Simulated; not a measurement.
Start of a relaxation of polar orthorhombic HfO2 with two Sc and one O vacancy, 48 sites, prepared with a machine-learned potential:

```
CELL_PARAMETERS angstrom
     10.58774     0.00000     0.00000
      0.00000    10.13816     0.00000
      0.00000     0.00000     5.10122
ATOMIC_POSITIONS crystal
  Sc 0.26101 0.38798 0.29857
  Hf 0.26663 0.86862 0.25646
  Hf 0.76549 0.36702 0.26907
  Hf 0.76872 0.86535 0.26813
  Sc 0.48806 0.37660 0.75615
  Hf 0.48320 0.86173 0.76221
  Hf 0.98455 0.36765 0.75787
  Hf 0.98251 0.86708 0.76185
  Hf 0.22382 0.12791 0.73257
  Hf 0.23176 0.63579 0.76447
  Hf 0.73275 0.13165 0.77318
  Hf 0.73322 0.63323 0.76009
  Hf 0.01676 0.14016 0.24897
  Hf 0.01721 0.63355 0.25942
  Hf 0.52343 0.12484 0.29175
  Hf 0.51457 0.62406 0.25886
  O  0.42827 0.45645 0.12083
  O  0.43038 0.97646 0.10387
  O  0.93336 0.46661 0.11456
  O  0.93394 0.97112 0.10857
  O  0.32073 0.47582 0.62922
  O  0.32016 0.96504 0.60524
  O  0.81957 0.46845 0.60986
  O  0.81965 0.96825 0.61670
  O  0.07095 0.02940 0.59594
  O  0.06973 0.53182 0.60974
  O  0.57298 0.02604 0.62481
  O  0.57361 0.53352 0.60023
  O  0.18728 0.03867 0.10476
  O  0.17940 0.54222 0.11533
  O  0.68494 0.02886 0.12544
  O  0.68003 0.52567 0.10095
  O  0.12886 0.26825 0.49940
  O  0.13638 0.76883 0.50717
  O  0.64195 0.26282 0.51315
  O  0.63748 0.76825 0.50855
  O  0.11846 0.26504 0.99102
  O  0.11298 0.77423 0.00924
  O  0.59682 0.25408 0.01270
  O  0.61195 0.76247 0.00968
  O  0.36356 0.73532 0.00570
  O  0.86105 0.23559 0.01233
  O  0.86421 0.73289 0.01221
  O  0.38044 0.22626 0.52108
  O  0.38808 0.73288 0.50145
  O  0.88783 0.23129 0.51191
  O  0.88671 0.73276 0.51363
```

Calculation: PBE (plane waves to 420 eV, PAW). Spin–orbit coupling is left out. Its k-point mesh 2×2×4, Fermi–Dirac width 0.01 eV.

Held fixed: nothing of the cell; free forces relaxed under 0.03 eV/Å.

What does it relax into, and how much energy is released?

The energy falls by 2.019 eV. The cell doesn't stay in the polar orthorhombic phase: it shears into a monoclinic-like one, so the energy released includes this change of phase. With the dopants and the vacancy, the end has space group P1, as the start does.

```
CELL_PARAMETERS angstrom
     10.62586    -0.01249     0.92413
     -0.01196    10.40695     0.04212
      0.44525     0.02119     5.15834
ATOMIC_POSITIONS crystal
  Sc 0.26817 0.40760 0.36904
  Hf 0.27404 0.89346 0.30910
  Hf 0.76916 0.39679 0.31451
  Hf 0.77019 0.89790 0.31775
  Sc 0.49015 0.36451 0.76861
  Hf 0.47992 0.85267 0.76213
  Hf 0.97747 0.35682 0.76441
  Hf 0.97575 0.85260 0.76572
  Hf 0.22064 0.13293 0.74238
  Hf 0.22704 0.64599 0.77448
  Hf 0.72428 0.14692 0.76807
  Hf 0.72686 0.64634 0.76136
  Hf 0.02008 0.11106 0.31222
  Hf 0.02154 0.60266 0.31712
  Hf 0.51970 0.10708 0.32300
  Hf 0.51502 0.59748 0.31241
  O  0.43803 0.45054 0.12569
  O  0.45427 0.95807 0.10748
  O  0.94596 0.46473 0.10544
  O  0.95247 0.96812 0.09931
  O  0.36390 0.50903 0.61326
  O  0.36282 0.00012 0.58344
  O  0.86304 0.50366 0.58974
  O  0.86255 0.00580 0.58961
  O  0.11275 0.99861 0.58314
  O  0.11026 0.50214 0.60970
  O  0.61277 0.99692 0.59567
  O  0.61743 0.49957 0.58115
  O  0.21052 0.05296 0.10907
  O  0.19720 0.53570 0.11548
  O  0.69719 0.04016 0.11283
  O  0.69401 0.53332 0.09622
  O  0.13249 0.25542 0.48729
  O  0.13460 0.75615 0.49435
  O  0.63598 0.25232 0.48969
  O  0.63535 0.75519 0.48774
  O  0.06414 0.22478 0.97813
  O  0.04744 0.71519 0.98202
  O  0.54195 0.21190 0.98675
  O  0.54479 0.70622 0.96911
  O  0.29710 0.79298 0.96988
  O  0.80151 0.28518 0.97609
  O  0.79734 0.78982 0.97588
  O  0.37255 0.24841 0.57148
  O  0.38491 0.74656 0.48555
  O  0.88509 0.24834 0.48996
  O  0.88498 0.74793 0.49139
```
